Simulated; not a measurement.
**Worked sum: energy of one form of Si over another**

Consider the energy of one form of Si over another. The value is E(A) − E(B), in meV per atom.

A: Si (R-3), 8 atoms in the cell; this is a cell whose start was taken from, or built on, an entry of a structure database, and that this text hasn't matched to a measured one.
```xyz
8
Lattice="0.0000 0.0000 5.6629 -4.7219 -2.7262 -1.8876 4.7219 -2.7262 -1.8876" Properties=species:S:1:pos:R:3 pbc="T T T"
Si     1.4255    -3.5593     0.4896
Si    -1.4255    -1.8931     1.3980
Si     2.3697    -2.4382     2.3773
Si    -2.3697    -3.0142    -0.4896
Si     0.9267    -2.1811    -1.3980
Si    -0.9267    -3.2714     3.2856
Si     0.0000     0.0000     4.0432
Si     0.0000     0.0000     1.6197
```

B: Si (diamond, Fd-3m), 2 atoms in the cell. Conventional cell: a = b = c = 5.4700 Å, α = β = γ = 90.00°.

Setting: static, neutral cells (PAW) whose structures rest at the PBE level. The program runs with its default PAW set. Other levels take these structures. The lattices are those relaxed with PBE, so at other levels the solids can be strained, which adds to the spread. A dispersion term (D3(BJ), or D4 for r2SCAN) was computed beside these levels and is taken off wherever the name lacks it. No phonons were computed, so the higher form may be unstable once its symmetry is let go.

Total energies of the cells in eV, at zero smearing width. They compare only within one column; the weights balance every element.

```
cell             atoms  weight          PBE       PBEsol
---------------  -----  ------  -----------  -----------
A: Si (R-3)          8      +1  -5085.20571  -4970.98859
B: Si (diamond)      2      −4  -1271.61962  -1242.97967
```

PBE: (-5085.20571) − 4 × (-1271.61962) = 1.273 eV; dividing by 8 atoms gives 159 meV/atom.

PBEsol: (-4970.98859) − 4 × (-1242.97967) = 0.930 eV; dividing by 8 atoms gives 116 meV/atom.

What follows from the PBE value: Against the thermal energy at 300 K, k_BT = 25.9 meV, the difference of 159.1 meV per atom is 6.1 k_BT. To turn the order at 1000 K, where k_BT = 86.2 meV, the higher one would need 1.8 k_B per atom more entropy.
